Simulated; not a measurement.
How the cohesive energy of SiGe (model structure, from the CsCl type, Pm-3m, No. 221) moves with the method

No measured value is used here.

```csv
level (code),value (eV/atom),cell (Å³/atom)
LDA,4.50,16.11
PBE,3.64,17.05
PBEsol,4.14,16.37
PBE-D3(BJ),4.02,16.26
r²SCAN,…,16.66
```

Problem. Some entries are withheld; supply them.

Solution. 
- r²SCAN, value (eV/atom): 3.53

Each level is taken at its own relaxed cell. The PBE-D3(BJ) run warned that an interatomic distance lies near a switch of the dispersion term, which can move that level's cell. Cutoffs differ between the levels. The program's density-functional and Hartree–Fock values are scalar-relativistic unless marked +SOC, with PAW data made under PBE.

A model structure was made by putting elements into a prototype or built by hand; it is no filed structure, need not be a known phase, and can be a saddle point held by its symmetry.
